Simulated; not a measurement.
Consider the energy of the reaction as written. Reaction: 4 cell B + B (R-3m) → cell A + Si (diamond). A negative value means that the right-hand side lies lower.

Cell A: a slab of Si (diamond, Fd-3m) cut along (111), 88 atoms, hexagonal cell of 13.40 Å (155.5 Å²), symmetry P31m within 0.02 Å, 10.3 Å thick under 16 Å of vacuum, in-plane vectors held at the crystal's; planes from bottom to top: H12 | Si12 × 2 | Si23B | Si12 × 2 | Sn4, its two faces unlike (dipole correction applied); added, foreign or displaced atoms, above the top plane and below the bottom plane and within the planes: B in place of a Si below one Sn, bound to 4 Si, three of them at 2.06 Å; nine times H bound to 1 Si at 1.50 Å; Sn bound to 3 Si at 2.73 Å; three times H bound to 1 Si at 1.51 Å; three times Sn bound to 4 Si at 2.78–2.90 Å; spin state with PBE: no moments, k-point mesh 2×2×1.
```
CELL_PARAMETERS angstrom
     13.39868     0.00000     0.00000
     -6.69934    11.60360     0.00000
      0.00000     0.00000    26.36898
ATOMIC_POSITIONS crystal
  Si 0.00259 0.00259 0.36205
  Si 0.00120 0.16667 0.39347
  Si 0.01661 0.16667 0.48336
  B  0.16667 0.16667 0.50101
  Si 0.16667 0.16667 0.57882
  Si 0.01284 0.01284 0.62478
  H  0.00554 0.00554 0.30501
  Si 0.33074 0.16667 0.36205
  Si 0.33213 0.33213 0.39347
  Si 0.31672 0.31672 0.48336
  Si 0.00230 0.32909 0.51254
  Si 0.00077 0.33363 0.60411
  Si 0.32049 0.16667 0.62478
  H  0.32779 0.16667 0.30501
  Si 0.16667 0.33074 0.36205
  Si 0.16667 0.00120 0.39347
  Si 0.16667 0.01661 0.48336
  Si 0.32909 0.00230 0.51254
  Si 0.33363 0.00077 0.60411
  Si 0.16667 0.32049 0.62478
  H  0.16667 0.32779 0.30501
  Sn 0.16667 0.16667 0.69291
  Si 0.00170 0.50163 0.36194
  Si 0.99835 0.66715 0.39059
  Si 0.99649 0.66961 0.48027
  Si 0.16667 0.66711 0.49931
  Si 0.16667 0.66695 0.58733
  Si 0.00983 0.50949 0.62826
  H  0.00402 0.50444 0.30488
  Si 0.33163 0.66660 0.36194
  Si 0.33498 0.83547 0.39059
  Si 0.33684 0.83978 0.48027
  Si 0.00424 0.83988 0.51254
  Si 0.99970 0.83380 0.60411
  Si 0.32350 0.66633 0.62826
  H  0.32931 0.66708 0.30488
  Si 0.16667 0.83525 0.36377
  Si 0.16667 0.49744 0.39052
  Si 0.16667 0.49557 0.48037
  Si 0.33103 0.49346 0.51254
  Si 0.33256 0.49953 0.60411
  Si 0.16667 0.82461 0.62795
  H  0.16667 0.83738 0.30669
  Sn 0.16667 0.66748 0.69716
  Si 0.50163 0.00170 0.36194
  Si 0.49744 0.16667 0.39052
  Si 0.49557 0.16667 0.48037
  Si 0.66711 0.16667 0.49931
  Si 0.66695 0.16667 0.58733
  Si 0.50949 0.00983 0.62826
  H  0.50444 0.00402 0.30488
  Si 0.83525 0.16667 0.36377
  Si 0.83547 0.33498 0.39059
  Si 0.83978 0.33684 0.48027
  Si 0.49346 0.33103 0.51254
  Si 0.49953 0.33256 0.60411
  Si 0.82461 0.16667 0.62795
  H  0.83738 0.16667 0.30669
  Si 0.66660 0.33163 0.36194
  Si 0.66715 0.99835 0.39059
  Si 0.66961 0.99649 0.48027
  Si 0.83988 0.00424 0.51254
  Si 0.83380 0.99970 0.60411
  Si 0.66633 0.32350 0.62826
  H  0.66708 0.32931 0.30488
  Sn 0.66748 0.16667 0.69716
  Si 0.49808 0.49808 0.36377
  Si 0.49786 0.66618 0.39059
  Si 0.49355 0.66373 0.48027
  Si 0.66623 0.66623 0.49931
  Si 0.66638 0.66638 0.58733
  Si 0.50873 0.50873 0.62795
  H  0.49596 0.49596 0.30669
  Si 0.83170 0.66674 0.36194
  Si 0.83590 0.83590 0.39052
  Si 0.83776 0.83776 0.48037
  Si 0.50000 0.83333 0.51315
  Si 0.50000 0.83333 0.60481
  Si 0.82384 0.66701 0.62826
  H  0.82890 0.66625 0.30488
  Si 0.66674 0.83170 0.36194
  Si 0.66618 0.49786 0.39059
  Si 0.66373 0.49355 0.48027
  Si 0.83333 0.50000 0.51315
  Si 0.83333 0.50000 0.60481
  Si 0.66701 0.82384 0.62826
  H  0.66625 0.82890 0.30488
  Sn 0.66585 0.66585 0.69716
```

Cell B: a slab of Si (diamond, Fd-3m) cut along (111), 22 atoms, hexagonal cell of 6.70 Å (38.9 Å²), symmetry P31m within 0.02 Å, 10.4 Å thick under 16 Å of vacuum, in-plane vectors held at the crystal's; planes from bottom to top: H3 | Si3 × 4 | Si | Si2 | Si3 | Sn, its two faces unlike (dipole correction applied); added, foreign or displaced atoms, above the top plane and below the bottom plane: three times H bound to 1 Si at 1.50 Å; Sn bound to 4 Si at 2.79–2.94 Å; spin state with PBE: net moment 0.4 μB a cell, k-point mesh 5×5×1.
```
CELL_PARAMETERS angstrom
      6.69934     0.00000     0.00000
     -3.34967     5.80180     0.00000
      0.00000     0.00000    26.36898
ATOMIC_POSITIONS crystal
  Si 0.00265 0.00265 0.36128
  Si 0.99617 0.33333 0.39014
  Si 0.99165 0.33333 0.47992
  Si 0.33333 0.33333 0.49972
  Si 0.33333 0.33333 0.58744
  Si 0.02059 0.02059 0.62903
  H  0.00860 0.00860 0.30422
  Si 0.66401 0.33333 0.36128
  Si 0.67049 0.67049 0.39014
  Si 0.67502 0.67502 0.47992
  Si 0.00000 0.66667 0.51349
  Si 0.00000 0.66667 0.60528
  Si 0.64607 0.33333 0.62903
  H  0.65807 0.33333 0.30422
  Si 0.33333 0.66401 0.36128
  Si 0.33333 0.99617 0.39014
  Si 0.33333 0.99165 0.47992
  Si 0.66667 0.00000 0.51349
  Si 0.66667 0.00000 0.60528
  Si 0.33333 0.64607 0.62903
  H  0.33333 0.65807 0.30422
  Sn 0.33333 0.33333 0.69892
```

Reference: Si (diamond, Fd-3m), 6 atoms in the cell, the relaxed perfect crystal repeated, atoms not moved again, k-point mesh 5×5×9 on the run's own vectors.

Reference: B (R-3m), 12 atoms in the cell, k-point mesh 8×8×8 on the run's own vectors. Conventional cell: a = b = 4.8986 Å, c = 12.5463 Å, α = β = 90.00°, γ = 120.00°.

All numbers come from an electronic-structure code, plane waves with PAW, the program's default PAW set, cutoff 420 eV, 500 eV for r2SCAN. The structures are at rest with PBE, within the held lattices; other levels are single points on them. Neutral cells; Fermi-Dirac smearing of at most 0.05 eV in the solids, energies taken to zero width. The lattices are those relaxed with PBE, so at other levels the solids can be strained, which adds to the spread. Larger cells are relaxed from a start prepared with the learned potential CHGNet till forces fall under 0.03 eV/Å, which some starts already meet. A dispersion term (D3(BJ), or D4 for r2SCAN) was computed beside these levels and is taken off wherever the name lacks it. The PAW files were made for PBE and serve at the other functionals too. Space groups of crystals are read within 0.01 Å. No zero-point or thermal terms. The structures are the rest points that the relaxations reached, not proven lowest. The runs are scalar-relativistic, without spin-orbit coupling. No search over spin orders was made beyond those shown; cell B carries a moment and cell A none, so the reaction energy also holds this change of spin state, and a magnetic state of cell A could lie lower. Values are for these cell sizes. The cells' k-point meshes differ in density, so the last digit is unsettled.

### Question
What value does r2SCAN give?

### Answer
0.31 eV, for 4 cell B + B (R-3m) → cell A + Si (diamond).

### Question
What do the other levels give, and how wide is the spread?

### Answer
```tsv
Method	value (eV)	less r2SCAN
PBE	0.23	-0.08
```

The two levels differ by 0.08 eV, and both put the right-hand side higher.
